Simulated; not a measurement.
Input and output of a self-consistent single point for CoO (R3m, 4 atoms in the cell) (unnamed code).

Level of theory: PBE (plane waves, PAW; the unnamed code).

The change in words: lattice scaled by 0.98; basis.ecutwfc: 420 eV → 460 eV. Reference geometry:
```
CoO
1.0
    4.23870     2.11935     2.11935
    2.11935     4.23870     2.11935
    2.11935     2.11935     4.23870
Co O
2 2
Direct
  0.00341   0.00341   0.00341
  0.50000   0.50000   0.50000
  0.25000   0.25000   0.25000
  0.75000   0.75000   0.75000
```
Moments meant for the start (each program seeds them in its own way; μB, in the order of the atoms Co Co O O): 3.0 -3.0 0.0 0.0.

Reference input (self-consistent single point, DFT, PBE, plane waves, default PAW files): basis.ecutwfc = 420 eV; kpoints.mp_grid.grid = 8 8 8; hamiltonian.xc = pbe; hamiltonian.pseudopotentials = {kind: paw} (the program's default PAW files); magnetization.spin_polarized = true; scf.occupations.method = fermi_dirac; scf.occupations.width = 0.05 eV. This run's input differs from it in these lines:

Unnamed-code input:
```diff
@@ -3,5 +3,5 @@
   lattice:
-    - [4.238700, 2.119350, 2.119350]
-    - [2.119350, 4.238700, 2.119350]
-    - [2.119350, 2.119350, 4.238700]
+    - [4.153926, 2.076963, 2.076963]
+    - [2.076963, 4.153926, 2.076963]
+    - [2.076963, 2.076963, 4.153926]
   atoms:
@@ -12,3 +12,3 @@
 basis:
-  ecutwfc: 420.0
+  ecutwfc: 460.0
 kpoints:
```

Output, abridged:

```
SCF iter   1: F=—  HF=-11382.593259 eV  |F-HF|=—  |Δ(HF+E_count)|=         —  Δρ=1.01e-1 (↑1.01e-1 ↓1.01e-1)  dr2=8.31e0  dr2_m=6.37e-1  M=0.002 μB ∫|m|=4.689 μB  β_m=0.30  ethr=3.10e-3  ⟨swp⟩=5.6  Hψ=15525  notcnv=0  defer=30
Mixer restart at iter 1: flushing history
all-band conjugate gradients solve this SCF's bands
preconditioner: auto → Kerker (q_TF=auto, 2.844 Å⁻¹)
   [... lines left out ...]
SCF iter  18: F=—  HF=-11384.452686 eV  |F-HF|=—  |Δ(HF+E_count)|=   2.60e-9  Δρ=5.10e-6 (↑5.10e-6 ↓4.00e-6)  dr2=1.85e-8  dr2_m=1.38e-9  M=0.001 μB ∫|m|=5.042 μB  β_m=0.84  ethr=4.43e-11  ⟨swp⟩=2.1  Hψ=5938  notcnv=0  defer=399
SCF iter  19: F=-11384.452686 eV  HF=-11384.452686 eV  |F-HF|=2.40e-8  |Δ(HF+E_count)|=  5.29e-10  Δρ=7.50e-6 (↑5.03e-6 ↓7.50e-6)  dr2=2.91e-8  dr2_m=6.47e-9  M=0.001 μB ∫|m|=5.042 μB  ethr=4.03e-11  ⟨swp⟩=7.5  Hψ=17314  notcnv=0
SCF 1 converged in 19 iterations: F = -11384.452686 eV  dr2 = 2.91e-8
Magnetization: 0.0007 μB (23.0003 up, 22.9997 down)
Absolute magnetization: 5.0428 μB (∫|ρ↑−ρ↓|, with the PAW one-centre terms)
Spin contamination: 2.4129 ħ² per cell (⟨S²⟩ above its minimum at these occupations)
Per-site moments (μB) at R_I (Å): [(2.3196153426497945, 0.8452394496713536), (-2.3287656249019535, 0.8567472375), (-0.010090965586336544, 0.8567472375), (0.010138846615306356, 0.8452394496713536)]
Free energy (F): -11384.452686 eV
Internal energy: -11384.393891 eV  (E = F + TS)
E sigma→0 (E₀):  -11384.423289 eV
Entropy (-TS):   -0.058794 eV (-14.699 meV/atom)
Fermi energy:    15.411446 eV
--- Forces (eV/Å), atoms counted from 1 ---
  atom   1  Co    -0.37604085    -0.37604085    -0.37604085
  atom   2  Co     0.17468008     0.17468008     0.17468008
   [... lines left out ...]
  atom   4  O      0.10666454     0.10666454     0.10666454
--- Stress (GPa, compression-positive) ---
       11.352314       4.405279       4.405279
        4.405279      11.352314       4.405279
        4.405279       4.405279      11.352314
  P = ⅓ Tr σ = 11.3523 GPa (113.523 kbar)
  The stress holds the Pulay correction. Without it, at fixed plane waves, as pw.x and ABINIT print it: P = 11.0894 GPa
```

The run converged in 19 iterations. Against the reference run the free energy rises by 13.0 meV/atom, the pressure goes from -1.14 to 11.35 GPa and the largest force goes from 0.544 to 0.651 eV/Å.

The starting cell has typed, rounded lattice constants, without a prior relaxation at this level. Its lattice was rescaled by up to half a per cent. One atom was moved a little off its site on purpose. For this run, on top of that: lattice scaled by 0.98. The magnetic order is the one reached from the typed start; others were not searched systematically. The unnamed code's pressure includes its estimate of the finite-basis (Pulay) stress.
